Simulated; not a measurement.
**Element substitutions in Bi**

Consider Bi in the A7 type structure (space group R-3m, No. 166; a = 4.5332 Å, c = 11.6537 Å (hexagonal axes)).

Each row replaces one element on all its sites; cell and atoms are relaxed.

Calculations: PBE-D3(BJ), no spin-orbit coupling.

Candidates:
(a) Bi → Sb
(b) Bi → Fe
(c) Bi → Si
(d) Bi → Ni

For the base:

The shortest interatomic distance is 3.091 Å.

Q: Order them by shortest interatomic distance, lowest first.

A: (b) Bi → Fe (2.448 Å), (d) Bi → Ni (2.459 Å), (c) Bi → Si (2.502 Å), (a) Bi → Sb (2.932 Å)

Only Sb keeps the A7 structure. On relaxation Ni becomes fcc, Si simple cubic, and Fe a rhombohedral crystal with one atom per primitive cell; Fe and Ni were run as ferromagnets.

The magnetic state is the one reached from the starting moments; lower states were not searched for. Swap products start from the parent's structure and symmetry; they can be hypothetical, and stability was not tested.
